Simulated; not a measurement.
An unnamed-code run: Pd with a change (uniaxial strain ε_xx = −2.45 %); PBE (unnamed code; PAW; 420 eV plane waves; no spin-orbit coupling), earlier PAW set.

Input:

Unnamed-code input:
```yaml
crystal:
  lattice:
    - [0, 1.9726610479, 1.9726610479]
    - [1.9243308522, 0, 1.9726610479]
    - [1.9243308522, 1.9726610479, 0]
  atoms:
    - { symbol: Pd, position: [0, 0, 0] }
basis: { ecutwfc: 420, ecutrho_ratio: 4, xc_grid: 2, fft_grid_basis: typed }
kpoints: { mp_grid: { grid: [29, 29, 29] } }
hamiltonian:
  xc: pbe
  dispersion: none
  pseudopotentials: { paw: { folder: ./paw }, kind: paw }
scf: { occupations: { method: fermi_dirac, width: 0.1 }, convergence: { dr2_threshold: 0.0000000001 } }
relax: { f_tol: 0.005, max_steps: 50 }
output: { forces: true, stress: true }
checkpoint: { write: state.ck, write_every: 1000 }
```

Output:

```
Relaxation: its limit of steps is 50 (relax.max_steps)
Pseudopotentials: kind: paw
Pseudopotential: Pd, paw, valence charge 18
Functional definition: PBE
Crystal: 1 atoms, lattice volume = 14.977 Å³
Basis set: ecut = 420 eV, 299 PW (Γ), exchange–correlation on 40×40×40 points (8 copies of the dense FFT grid, shifted against one another)
Bands: 13, of which v1, the nominal top of the filled ones, is band 9 counted from 1 (8 counted from 0)
Symmetry: 16 space group operations
Space group: I4/mmm (ITA 139), of the structure as read, at distance tolerance 2.5e-5 Å
k-points: 1800 of 24389
Initial density: superposition of atomic densities (chi_scale 0.1, normalization cell)
Initial wavefunctions: pseudopotential atomic-orbital guess
Eigensolver: davidson
Functional: x = pbe(κ = 0.804, μ = 0.2195149727645171), c = pbe(β = 0.06672455060314922)
SCF iter   1: F=—  HF=-6973.857288 eV  |F-HF|=—  |Δ(HF+E_count)|=         —  Δρ=1.53e-1  dr2=3.56e0  ethr=3.10e-3  ⟨swp⟩=5.0  Hψ=118084  notcnv=0
all-band conjugate gradients solve this SCF's bands
preconditioner: auto → none
SCF iter   2: F=—  HF=-6973.020369 eV  |F-HF|=—  |Δ(HF+E_count)|=   8.37e-1  Δρ=5.38e-2  dr2=3.85e-1  ethr=3.10e-3  ⟨swp⟩=2.9  Hψ=60432  notcnv=0
SCF iter   3: F=—  HF=-6972.932745 eV  |F-HF|=—  |Δ(HF+E_count)|=   8.76e-2  Δρ=1.22e-2  dr2=1.26e-2  ethr=2.14e-3  ⟨swp⟩=2.2  Hψ=35616  notcnv=0
SCF iter   4: F=—  HF=-6972.936453 eV  |F-HF|=—  |Δ(HF+E_count)|=   3.71e-3  Δρ=2.00e-3  dr2=4.31e-4  ethr=7.02e-5  ⟨swp⟩=2.3  Hψ=42168  notcnv=0
SCF iter   5: F=—  HF=-6972.936514 eV  |F-HF|=—  |Δ(HF+E_count)|=   6.08e-5  Δρ=1.32e-4  dr2=1.70e-6  ethr=2.40e-6  ⟨swp⟩=2.9  Hψ=40398  notcnv=0
SCF iter   6: F=—  HF=-6972.936513 eV  |F-HF|=—  |Δ(HF+E_count)|=   7.64e-7  Δρ=2.81e-5  dr2=7.99e-8  ethr=9.44e-9  ⟨swp⟩=2.4  Hψ=40396  notcnv=0
SCF iter   7: F=—  HF=-6972.936513 eV  |F-HF|=—  |Δ(HF+E_count)|=   1.15e-8  Δρ=2.55e-6  dr2=5.93e-10  ethr=4.44e-10  ⟨swp⟩=2.5  Hψ=38341  notcnv=0
SCF iter   8: F=-6972.936513 eV  HF=-6972.936513 eV  |F-HF|=7.28e-12  |Δ(HF+E_count)|=  8.81e-10  Δρ=3.13e-7  dr2=1.06e-11  ethr=1.00e-12  ⟨swp⟩=4.0  Hψ=72898  notcnv=0
SCF 1 converged in 8 iterations: F = -6972.936513 eV  dr2 = 1.06e-11
relax step   1: F+E_penalty+E_count = -6972.93651336 eV  Δ(F+E_penalty+E_count) = +0.000e0 eV  max|allowed force component| = 0.000e0 eV/Å  Δτ_max = 0.0000 Å  (8 SCF iters, accepted)
SCF converged after 8 iterations
Free energy (F): -6972.936513 eV
Harris-Foulkes:  -6972.936513 eV  (|F-HF|=7.28e-12)
Internal energy: -6972.873005 eV  (E = F + TS)
E sigma→0 (E₀):  -6972.904759 eV
Entropy (-TS):   -0.063508 eV (-63.508 meV/atom)
Fermi energy:    19.258909 eV
--- Per-component energies (eV) ---
  E_band       = -145.932058
  E_kinetic    = 448.464910
  E_local      = -1855.242348  (includes V_loc(G=0)·N_el)
  E_nonlocal   = 370.628063
  E_hartree    = 745.944533
  E_xc         = -138.535942
  E_vxc        = -175.208917  (∫ρ·V_xc dr)
  E_paw        = -3810.764993  (= ΣΔE_a)
  E_vpaw       = -426.463241  (= ΣTr[D̂ρ^β])
  E_aug_tail   = 0.000234  (compensation charges beyond the density's cutoff)
  E_ewald      = -2733.367463
  E_smearing   = -0.063508  (= −TS)
  E_closure    = 0.000000  (closes the sum)
  Σ components = -6972.936513   (vs F -6972.936513, Δ=0.00e0)
  [band-id]    e_kinetic+e_local+e_nonlocal+2·e_hartree+e_vxc+e_vpaw+e_augmentation_tail = -145.932232   (vs E_band -145.932058, Δ=-1.74e-4)
--- Forces (eV/Å), atoms counted from 1 ---
  atom   1  Pd     0.00000000    -0.00000000     0.00000000
  max |Σ_I F_I| component: 6.16e-33 eV/Å
--- Stress (GPa, compression-positive) ---
        5.352864       0.000000       0.000000
        0.000000       4.008723      -0.000000
        0.000000      -0.000000       4.008723
  P = ⅓ Tr σ = 4.4568 GPa (44.568 kbar)
  The stress holds the Pulay correction. Without it, at fixed plane waves, as pw.x and ABINIT print it: P = 4.3992 GPa
  The stress includes an estimate of the error left by incomplete SCF convergence (largest component 0.0005 GPa).
--- Band table ---
  band table: none
--- Relaxed structure (1 steps of the walk, 1 accepted, 0 SCFs on fresh bases) ---
  F+E_penalty+E_count = -6972.93651336 eV   max|allowed force component| = 0.000e0 eV/Å
  atoms:
    - { symbol: Pd, position: [0.0, 0.0, 0.0] }
```

Stability against distortions was not tested. All final runs are without spin polarisation. The cell was made from Pd in the fcc (Cu type) structure (space group Fm-3m, No. 225) by this change: uniaxial strain ε_xx = −2.45 %.
